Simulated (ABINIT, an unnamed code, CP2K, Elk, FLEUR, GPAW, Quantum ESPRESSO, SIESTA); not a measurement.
## One structure in several programs: a sheet of ZrSe2 (3 atoms in the cell)

Self-consistent single point.

```
CELL_PARAMETERS angstrom
      3.73673     0.00000     0.00000
     -1.86837     3.23611     0.00000
      0.00000     0.00000    17.09987
ATOMIC_POSITIONS crystal
  Zr 0.00000 0.00000 0.50000
  Se 0.33333 0.66667 0.59064
  Se 0.66667 0.33333 0.40936
```

All programs got the same cell, k-point mesh and kind of occupations (in the unnamed code's words: kpoints.mp_grid.grid = 7 7 1; scf.occupations.method = gaussian; scf.occupations.width = 0.136 eV); potentials, basis and cutoffs are each program's usual ones.

| code | model | largest force (eV/Å) | gap on the mesh (eV) | k-points | cutoff |
|---|---|---|---|---|---|
| Quantum ESPRESSO | PBE, SSSP 1.1.2 efficiency (PBE) pseudopotentials | 0.631 | 0.485 | 8 | 40 Ry |
| SIESTA | GGA PBE, numerical atomic orbitals DZP, PseudoDojo PBE standard norm-conserving potentials (rewritten from UPF to PSML) | 1.000 | 0.446 | 25 | grid 300 Ry |
| CP2K | PBE, GPW, DZVP-MOLOPT-SR-GTH basis, GTH-PBE potentials (GTH_POTENTIALS) | 0.677 | 0.508 | 25 | grid 500 Ry |
| unnamed code | PBE, default PAW files | 0.628 | – | 8 | default |
| FLEUR | PBE, all-electron FLAPW (FLEUR, film geometry), scalar-relativistic valence | – | 0.517 | 8 | Kmax 3.6 1/bohr |
| GPAW | PBE, GPAW PAW datasets PBE (gpaw-data 1.0.1) | 0.602 | – | 8 | 550 eV |
| ABINIT | PBE, norm-conserving pseudopotentials (PseudoDojo nc-sr-05 PBE standard) | 0.630 | 0.485 | 8 | 43 Ha |
| Elk | PBE, all-electron FP-LAPW, Elk's shipped species files, default APW+lo basis | – | 0.479 | 8 | rgkmax 7 |

A dash marks a value that a program does not give, or that is left out as unsure.

No gap is tabulated for the unnamed code and GPAW: it is not read from that output, or partly filled or unconverged empty levels leave it unsure.

Gaps are read on the mesh. Another mesh or the band path gives a smaller gap, so these values are not converged in the mesh.

The spread over the programs that give each value: largest force within 0.398 eV/Å; gap on the mesh within 0.071 eV.

The starting cell was generated: these elements placed on a structure prototype, without a prior relaxation; it need not be a known phase or ordering of this composition. Its lattice was rescaled in the plane by a random factor within 2.5 % of one.

Why do the programs differ, and what cannot be compared?

Differences of this kind can come from the potentials, where these differ, and from what each basis and cutoff leave unconverged. The valence holds different numbers of electrons (Quantum ESPRESSO 24, SIESTA 44, CP2K 24, the unnamed code 44, FLEUR 44, GPAW 24, ABINIT 44). The zero of total energies and Fermi levels follows the potentials and each program's conventions, so they are not compared here. SIESTA and CP2K use small atom-centred bases, whose incompleteness enters pressures, forces and empty levels differently from a plane-wave cutoff. FLEUR and Elk treat all electrons, but the usual bases taken here (sphere radii, linearisation, local orbitals, empty states) were not tested for convergence, so the values are no reference for the others. The programs reduce the same mesh by symmetry to different extents, which changes the work and not the result.

Keys are those of the unnamed code.
